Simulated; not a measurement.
Functionals compared on Cl on the 1x1 (10-10) surface of wurtzite ZnO (cut with top plane O + Zn), one in a 2x1 cell, started at the site 'hollow O-O-Zn-Zn-Zn', in the program (plane waves, PAW). The structure was relaxed with PBE; the other rows are single points on it, each with its references at the same level. Cutoff 420 eV (500 eV for r2SCAN). The points keep PBE's geometry, so the relaxation of a polaron and the settling of charge on one site are left out.

Host crystal: wurtzite ZnO, with a band gap (PBE, scalar-relativistic without spin-orbit coupling).

Set-up: 33 atoms, 9.4 Å thick at the start under the adsorbate (thin: gaps and levels are the slab's own); mesh 3x4x1; 0.01 eV smearing; dipole correction on; 16 atoms held, the rest relaxed; start symmetry kept, larger cells not searched; spin-polarised, ending with about 0.7 μB a cell, a value that depends on the mesh; orders that need a larger cell were not tried, no spin-orbit, no U, no dispersion correction. The slab shows no gap over 0.04 eV on its mesh. At the end it is bonded to 2 Zn. In PBE it is, or lies within 0.03 eV of, the lowest of the starts that converged. These notes are the PBE run's. r2SCAN: The program's check for a lower electronic state was not made. Adsorption energies are against ½ Cl2(g). A negative adsorption energy means that the adsorbate is more stable on the surface than in its reference.

| functional | adsorption energy (eV) | work function of the top face (eV) | rough cost of the single point |
|---|---|---|---|
| PBE | -0.35 | 7.12 | – |
| RPBE | [?] | [?] | about 5 core-minutes (a rough figure) |
| r2SCAN | -0.48 | 7.39 | very roughly 14 core-minutes |

Task: What belongs in the gaps?

Result: 
- RPBE, adsorption energy (eV): -0.27
- RPBE, work function of the top face (eV): 7.02

The program is a code for electronic structure.
